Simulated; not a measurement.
# Short convergence ladders for a (111) slab of Mg2Ge (cut from a parent of space group no. 225; 9 atoms in the cell)

```
CELL_PARAMETERS angstrom
      4.50486     0.00000     0.00000
      2.25243     3.90132     0.00000
      0.00000     0.00000    23.19549
ATOMIC_POSITIONS crystal
  Ge 0.00000 0.00000 0.34142
  Ge 0.33333 0.33333 0.50000
  Ge 0.66667 0.66667 0.65857
  Mg 0.66667 0.66667 0.30178
  Mg 0.33333 0.33333 0.38107
  Mg 0.00000 0.00000 0.46036
  Mg 0.66667 0.66667 0.53964
  Mg 0.33333 0.33333 0.61893
  Mg 0.00000 0.00000 0.69822
```

Base method: PBE (plane waves, PAW).

Base settings: basis.ecutwfc = 420 eV; kpoints.mp_grid.grid = 6 6 1; hamiltonian.xc = pbe; hamiltonian.pseudopotentials = {kind: paw} (the program's default PAW files); scf.occupations.method = fermi_dirac; scf.occupations.width = 0.01 eV.

The count of work is k-points × plane waves × bands × iterations; it is no time. 

**The k-point mesh**

Only quantities that move along the ladder and can be compared are tabulated.

| kpoints.mp_grid.grid | free energy less the last step's (meV/atom) | largest difference of a force vector from the last step's (eV/Å) | count of work / last |
|---|---|---|---|
| 2 2 1 | 370.90 | 0.546 | 0.059 |
| 3 3 1 | 100.09 | 0.145 | 0.089 |
| 4 4 1 | 36.83 | 0.045 | 0.12 |
| 5 5 1 | 13.24 | 0.021 | 0.17 |
| 6 6 1 | 5.58 | 0.013 | 0.21 |
| 7 7 1 | 2.64 | 0.009 | 0.27 |
| 9 9 1 | 0.64 | 0.004 | 0.36 |
| 10 10 1 | 0.33 | 0.002 | 0.47 |
| 12 12 1 | 0.10 | 0.001 | 0.63 |
| 14 14 1 | 0.02 | 0.000 | 0.80 |
| 16 16 1 | 0.00 | 0.000 | 1.0 |

Coarsest kpoints.mp_grid.grid that holds the forces within 0.005 eV/Å of the last step, with all finer ones: 9 9 1, at 0.36 of the last step's count of work; the step before is off by 0.009 eV/Å.

Coarsest kpoints.mp_grid.grid that holds the free energy within 0.5 meV/atom of the last step, with all finer ones: 10 10 1; the step before is off by 0.64 meV/atom.

**The depth of the slab**

On a (111) slab of Mg2Ge (cut from a parent of space group no. 225; 3 atoms in the cell), and deeper slabs.

Surface energy = (E_slab − N e_bulk)/2A, with e_bulk from the bulk crystal on its finest mesh (195 k-points); errors per atom of slab and bulk, whose meshes differ, grow with N.

The mesh stays at the base's, so the ladder's end is converged at best in this setting alone.

Only quantities that move along the ladder and can be compared are tabulated.

| atoms | unrelaxed surface energy (J/m²) | gap on the mesh (eV) | count of work / last |
|---|---|---|---|
| 3 | 0.648 | 0.122 | 0.034 |
| 6 | 0.637 | 0.344 | 0.094 |
| 9 | 0.635 | 0.421 | 0.17 |
| 12 | 0.638 | 0.385 | 0.29 |
| 15 | 0.643 | 0.314 | 0.41 |
| 18 | 0.648 | 0.284 | 0.56 |
| 24 | 0.659 | 0.234 | 1.0 |

Smallest size that holds the unrelaxed surface energy within 0.01 J/m²: not settled: the last two steps still differ by 0.011 J/m², over half the tolerance, so the ladder does not show it.

State of the gap on the mesh at the end of the ladder: still drifting one way, by 0.080 eV over the last two steps, so the last step is no safe reference.

On the base run: the starting cell has typed, rounded lattice constants, without a prior relaxation at this level. The slab is cut from that crystal, and its faces are unrelaxed. Its lattice was rescaled by up to half a per cent. Spin polarisation is off, though cut faces can carry moments; a gap of a slab can lie between surface states.

Keys are those of the program.
